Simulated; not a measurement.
Consider this model of liquid or glassy (it is in mid-quench) Ge₂₄S₄₈. The frame is taken from the quench, at a set temperature of 1015 K (mean kinetic temperature of the ramp that ends there 1061 K), run with the CHGNet potential and a short-range wall. The volume is set by the preparation, not predicted. It is a model cell: composition and starting density were chosen by hand, and all elements were melted together. Levels lie close to the Fermi energy in this frame, and no moments were tried. The stretch lasted under a few ps.

```
GeS2
1.0
   12.63010     0.00000     0.00000
    0.00000    12.63010     0.00000
    0.00000     0.00000    12.63010
Ge S
24 48
Cartesian
  4.38400   4.34540  12.55503
  4.10922   4.61035   3.74280
  8.85421   5.96160   4.77525
  8.06864   9.81459   6.14829
  7.06351   6.87070   2.01100
  3.10707   9.61276   4.72963
  1.62691   2.98327   6.18130
  8.09165   5.21802  11.34883
  8.97643   8.82684   8.95989
  4.47370   8.57641   0.51579
 11.15998   1.57740   1.05999
  6.23110   3.34079   9.65276
 10.70371   7.29468  10.60734
  5.08864   7.67080   8.55540
  0.10915   0.13632   6.03313
  0.11522   9.23731   6.60024
 11.32780   2.17239   9.07547
  1.03132   0.28137  11.53095
  4.62836  11.84088  12.01045
  1.53768   6.60547  10.95078
 11.54933   5.03033   2.67766
 10.86935  11.02450   4.12649
  7.74183   0.40457  12.12438
  5.17602  12.37583   2.98008
  3.69189   0.03630   1.26733
  6.77145  11.59754   0.91863
  5.65067   7.97255   5.82851
  4.04359   2.86410  10.65528
  3.65172   9.91141  11.36139
 12.57901   8.31908  10.21541
  2.77408   6.34878   3.72933
 10.27500   4.48150  10.66138
 12.54164   8.93258   4.12402
 10.16152  12.44251   0.65338
  8.29765  12.12466   5.09357
  4.31045   8.80564   2.81085
  8.69368  11.01350   3.27264
  6.81398   4.94635   3.44278
 11.58128   5.65210  11.78702
  4.95334   2.66457   1.73117
  4.00955   4.23243   6.18107
 12.59443  11.31604   7.77213
  9.58693  10.56073   7.72329
  8.38216   2.18247   8.94643
  1.87906   0.83005   5.25286
 11.78286   2.84152   7.07610
 10.12575   3.57654   1.34703
  3.19242   3.36914   1.50949
  1.37326   4.69096   4.20707
  2.81109   7.06167   0.18427
  9.94097   8.94630   5.16931
  6.31652   7.60860  12.61145
  2.14655   8.30110   6.54824
  6.26881   5.60957  10.04687
  9.12858   7.32215   2.44702
  6.30186   6.22286   6.83018
 10.61209   4.65019   4.77716
  4.96214  10.74080   4.66601
 11.25578   0.70782   4.40750
  2.39186   5.36842   9.39269
  9.37489   8.63264  11.65924
  5.72329   0.30111  10.46428
  6.67267   8.98400   9.59756
  0.76470   1.03544   9.08820
  7.14471   2.95462   7.45069
  7.37549   3.16697  11.92797
  1.84903   3.61165  10.24935
 11.30793  12.04049  11.32810
  0.13572  10.49030   2.83534
  4.00052   2.74205   7.40507
  9.60768   6.66264   8.65398
  0.52458   2.04668   0.21793
```

Method: PBE, scalar-relativistic without spin-orbit coupling (plane waves to 420 eV, PAW). Sampling: one k-point at (1/4, 1/4, 1/4); Fermi-Dirac width 0.1 eV; no spin polarisation. One k-point is coarse where levels lie close to the Fermi energy, as here: forces can move by some tenths of an eV/Å on a denser mesh.

What static pressure (without the ions' kinetic part) does the frame have on this sampling and cutoff?

15.0 kbar

List the forces that the calculation returns.


| atom | Fx | Fy | Fz |
|---|---|---|---|
| Ge1 | 1.48 | 1.05 | -0.97 |
| Ge2 | 0.86 | -1.24 | -0.40 |
| Ge3 | -0.72 | 1.04 | -0.57 |
| Ge4 | -0.53 | 0.84 | -0.43 |
| Ge5 | 0.08 | -0.77 | 0.99 |
| Ge6 | -1.90 | -0.48 | -0.14 |
| Ge7 | -0.26 | 0.30 | 0.80 |
| Ge8 | 0.15 | 0.64 | 1.04 |
| Ge9 | -1.63 | 0.11 | 1.37 |
| Ge10 | -2.04 | 0.60 | 0.09 |
| Ge11 | 1.14 | 3.44 | 0.57 |
| Ge12 | 0.24 | -0.11 | 0.15 |
| Ge13 | 0.12 | 0.45 | -0.34 |
| Ge14 | 0.60 | -0.48 | -0.79 |
| Ge15 | -2.01 | 0.34 | 1.00 |
| Ge16 | -0.35 | -0.62 | -0.19 |
| Ge17 | -0.01 | -0.30 | 0.92 |
| Ge18 | -0.18 | -1.21 | -0.96 |
| Ge19 | 1.00 | -0.11 | 0.82 |
| Ge20 | -1.40 | 1.35 | 0.94 |
| Ge21 | -0.12 | 0.40 | 0.25 |
| Ge22 | -0.79 | 0.27 | -0.46 |
| Ge23 | -0.38 | 0.50 | -1.45 |
| Ge24 | 1.22 | 0.59 | -0.03 |
| S25 | -1.42 | -0.48 | -0.88 |
| S26 | -1.15 | -0.70 | 0.30 |
| S27 | 0.68 | -0.62 | 0.89 |
| S28 | -1.49 | -0.65 | 0.08 |
| S29 | 0.63 | 0.07 | 0.88 |
| S30 | 1.93 | 0.56 | -0.38 |
| S31 | -1.37 | 0.26 | 0.30 |
| S32 | 0.59 | -1.55 | -0.25 |
| S33 | 1.30 | -1.12 | 0.32 |
| S34 | 0.19 | -2.36 | -1.47 |
| S35 | -0.31 | -1.89 | -0.82 |
| S36 | 0.77 | -0.77 | -1.49 |
| S37 | -0.10 | 1.57 | 0.58 |
| S38 | -0.45 | 1.03 | -0.87 |
| S39 | 0.05 | -0.82 | 0.38 |
| S40 | 3.38 | -1.04 | 0.13 |
| S41 | 0.42 | 1.88 | -0.41 |
| S42 | 0.39 | 0.58 | -1.08 |
| S43 | -0.40 | 0.08 | 1.51 |
| S44 | 0.18 | -0.07 | -0.41 |
| S45 | 2.34 | 0.20 | -0.86 |
| S46 | 0.26 | -0.05 | -1.27 |
| S47 | 0.17 | -1.32 | 0.38 |
| S48 | -4.16 | 0.32 | 0.99 |
| S49 | 0.35 | 0.67 | -0.50 |
| S50 | -1.06 | -0.73 | -0.05 |
| S51 | 0.58 | -0.48 | -0.40 |
| S52 | 1.57 | -0.53 | -0.13 |
| S53 | 0.46 | 0.14 | 0.42 |
| S54 | -0.06 | -0.17 | -0.46 |
| S55 | 0.07 | -0.27 | 0.04 |
| S56 | -0.71 | 1.41 | -0.22 |
| S57 | 0.45 | -0.37 | -0.28 |
| S58 | 1.27 | 0.93 | 0.90 |
| S59 | -0.19 | -0.60 | 0.34 |
| S60 | 0.21 | 0.26 | -1.54 |
| S61 | -0.09 | 0.30 | -1.17 |
| S62 | 0.21 | -0.23 | 0.26 |
| S63 | 0.74 | 0.22 | -0.63 |
| S64 | -0.13 | -0.24 | 1.09 |
| S65 | -0.03 | -0.19 | 0.23 |
| S66 | -0.50 | -0.23 | 0.13 |
| S67 | 0.99 | -0.20 | 0.36 |
| S68 | -0.24 | 0.47 | 1.09 |
| S69 | -0.65 | 0.30 | -0.04 |
| S70 | -0.05 | -1.51 | 0.74 |
| S71 | 0.41 | 0.78 | 0.39 |
| S72 | -0.59 | 0.56 | 0.71 |
(forces in eV/Å)
